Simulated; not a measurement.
Cell and atoms of amorphous Hf$_{18}$O$_{39}$Al$_{2}$:

```
Al2Hf18O39
1.0
    8.88685     0.23774     0.18316
    0.23774     9.15283    -0.08089
    0.18316    -0.08089     9.28902
Hf O Al
18 39 2
Cartesian
  1.17121   3.97870   2.86696
  8.73868   7.64454   4.34383
  3.87092   8.63791   4.68857
  8.66982   2.24388   8.20490
  7.81656   6.36737   8.23748
  7.32834   4.65641   5.13362
  5.01770   0.39586   7.87965
  7.30416   0.28555   0.92246
  3.16581   3.48734   9.17189
  2.17787   4.30882   6.18744
  4.51965   6.31664   7.21513
  1.44660   8.07556   7.03925
  1.74010   6.96034   1.23479
  3.98924   1.31471   1.81897
  6.00936   1.66647   4.40027
  6.74046   3.70244   1.48570
  5.06490   7.26635   1.33364
  4.45744   5.32168   3.64299
  2.38464   6.16216   6.59719
  3.90539   1.43414   3.85004
  3.85804   6.61343   9.19334
  5.12644   0.59929   5.85893
  1.82895   8.30971   4.79639
  0.44762   4.30409   5.15934
  9.04368   0.24852   8.77838
  8.51628   2.16453   1.03428
  8.02047   4.12662   2.98138
  7.20378   6.45476   4.29012
  6.29753   1.66385   2.31785
  7.73046   4.35181   9.06537
  5.12227   8.40746   3.03224
  3.94342   4.27487   7.40011
  1.44341   3.32044   7.83335
  3.58352   8.37235   6.94293
  0.89221   6.69868   8.70054
  3.64573   1.55979   8.71606
  5.76814   5.45805   2.01905
  0.82558   1.87535   3.53491
  6.05829   7.59838   7.78463
  2.66126   9.00867   1.52081
  7.14434   7.37272   0.70395
  8.69287   7.34622   6.47185
  4.63587   3.27274   1.16154
  4.55032   6.65890   5.12118
  5.37694   9.18727   0.56910
  2.84184   4.23558   4.17691
  3.41862   6.54963   2.48625
  5.64335   3.72264   4.27991
  0.77191   1.02035   6.48490
  6.76258   1.44331   8.44991
  7.65735   0.34595   4.53912
  1.87649   4.82485   1.07972
  0.84956   6.14384   2.90908
  7.49763   2.57608   5.70739
  2.16650   2.43466   1.59508
  9.06861   8.81765   2.14755
  6.52522   5.32523   6.86605
  0.98936   1.01130   1.93056
  8.87277   1.53245   5.12608
```

Methods: PBE, scalar-relativistic without spin-orbit coupling; r2SCAN, scalar-relativistic without spin-orbit coupling; HSE06, scalar-relativistic without spin-orbit coupling. Neutral PBE cell, which sets geometry, pressure and energy: sampling: a 2×2×2 Γ-centred mesh; Fermi-Dirac width 0.02 eV; no spin polarisation. Exact exchange is cut at the faces of this 9 Å cell, which leaves hybrid gaps a finite-size error.

The cell was made by melting and quenching with the CHGNet potential and then relaxed with DFT. O atoms were pushed apart under 1.9 Å during the dynamics, to hinder bonds among them. The hot cell started wider than the set density and was brought back towards it in steps. It is the lowest in DFT energy of 2 quenches. It is a model cell: composition and starting density were chosen by hand, and all elements were melted together. No dispersion term was used. Its density started from a set value of 8.56 and ended at 8.56 g/cm³. The simulated quench (nominally 450 K/ps over its main leg) is rapid and tends to freeze in more defects than a deposited or slowly cooled glass has. Values belong to this one cell and scatter from quench to quench. The volume was held where the preparation left it and the shape relaxed.

Question: Give the pressure, the energy against reference phases and the spacing of the highest filled and lowest empty levels.

Answer: 
The pressure on a 2×2×2 Γ-centred mesh is -1.31 GPa and the largest force and stress component on that mesh (the relaxation ran on the zone centre alone) is 0.13 eV/Å and 1.4 GPa. The energy relative to HfO2 (P2_1/c) + corundum (lowest mix at this level among the phases computed, not always the ambient ones) is 0.192 eV/atom. The level gap on a 2×2×2 Γ-centred mesh (PBE) is 3.82 eV and the level gap at the zone centre (PBE) is 3.89 eV. The level gap at the zone centre (r2SCAN) is 4.34 eV and the level gap at the zone centre (HSE06) is 5.44 eV. The distance between the nearest levels spread over more than a fifth of the atoms or a third of the atoms of their main element (six at least) (PBE, zone centre) comes out as 4.13 eV.

Question: At PBE and the zone centre, how localised are the states just below and above the Fermi level (participation number: the atoms over which a state spreads)?

Answer: The highest filled state is spread over 10.1 atoms' worth, largest on O35, with weights by element (charge in smoothed Voronoi cells) O 0.95, Hf 0.05, Al 0.00. The lowest empty state is spread over 25.3 atoms' worth, largest on Hf5, with weights by element (charge in smoothed Voronoi cells) Hf 0.53, O 0.46, Al 0.01.

At PBE the levels at the filled edge of the gap are localised (band-tail or defect states).

Cut-offs for bonds: Hf-Hf 3.34 Å, Hf-O 2.64 Å, Hf-Al 3.00 Å, O-O 1.58 Å, O-Al 2.24 Å, Al-Al 2.66 Å. Two cations that share two anions don't count as bonded, nor two that share one unless they lie closer than Hf-Hf 3.25 Å, Hf-Al 2.92 Å, Al-Al 2.59 Å.

Added carriers, by the program with PBE, scalar-relativistic without spin-orbit coupling on the zone centre alone. Charged cells keep the cell fixed and stand in a uniform background, with no image correction, at a width of 0.01 eV; where the count is odd the moment is locked at 1 μB, unless the neutral cell bore moments. Each starts from the undistorted neutral geometry alone. PBE's self-interaction favours spread-out carriers, so it can miss traps that a hybrid finds.

Question: What happens at PBE when the cell takes an extra electron and the atoms relax?

Answer: Relaxation lowers the charged cell by 0.40 eV. The largest moves are O21 0.20 Å, Hf5 0.14 Å, O39 0.13 Å, Hf17 0.12 Å. The level that holds the added charge spreads over 11.3 atoms' worth, most on Hf5 (weight 0.18): a partly localised carrier. No bond crosses its cut-off with a change of over 0.15 Å (metal-metal contacts aside). Made neutral again at that geometry, the cell lies +0.71 eV from the neutral start.

Question: What happens at PBE when the cell takes a hole and the atoms relax?

Answer: Relaxation lowers the charged cell by 0.35 eV. The largest moves are O31 0.64 Å, Hf18 0.29 Å, O20 0.26 Å, Hf17 0.25 Å. The level that was emptied spreads over 3.2 atoms' worth, most on O47 (weight 0.42): a localised (trapped) carrier, which neighbours of that atom can share. Bonds broken: Hf14-O31. Bonds formed: Hf17-O39, Hf18-O31. Made neutral again at that geometry, the cell lies +1.12 eV from the neutral start.
